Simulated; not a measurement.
# Li on the 1x1 (10-10) surface of wurtzite AlN (cut with top plane Al + N), one in a 2x1 cell, started at the site 'bridge Al-Al-Al-N (span 3.1 Å)'

Host crystal: wurtzite AlN, with a band gap (PBE, scalar-relativistic without spin-orbit coupling).

Level of theory: PBE (plane waves to 420 eV, PAW).

Set-up: 33 atoms, 8.9 Å thick at the start under the adsorbate (thin: gaps and levels are the slab's own); mesh 3x4x1; 0.01 eV smearing; dipole correction on; 16 atoms held, the rest relaxed; symmetry of the start imposed; spin-polarised, ending with about 1.0 μB a cell; orders that need a larger cell were not tried, no spin-orbit, no U, no dispersion correction. At the end it is bonded to Al + 2 N. In PBE it is, or lies within 0.03 eV of, the lowest of the starts that converged.

The adsorption energy against an atom of bcc Li comes out as -0.50 eV and the change of the step from the bottom to the top vacuum level, against the clean slab is -0.78 eV. The energy released by relaxation is 0.99 eV and the height of the binding atom over the mean of the host atoms within 0.3 Å of the top one comes out as 1.509 Å. The magnetic moment of the cell comes out as 1.00 μB, the nearest host atoms of the binding atom comes out as N at 2.09 Å, N at 2.09 Å, Al at 2.46 Å and the largest move of a host atom is 0.17 Å. The note comes out as in the relaxation the adsorbate left its starting site by 1.1 Å and the cost comes out as about 14 core-minutes (a rough figure).

A negative adsorption energy means that the adsorbate is more stable on the surface than in its reference.
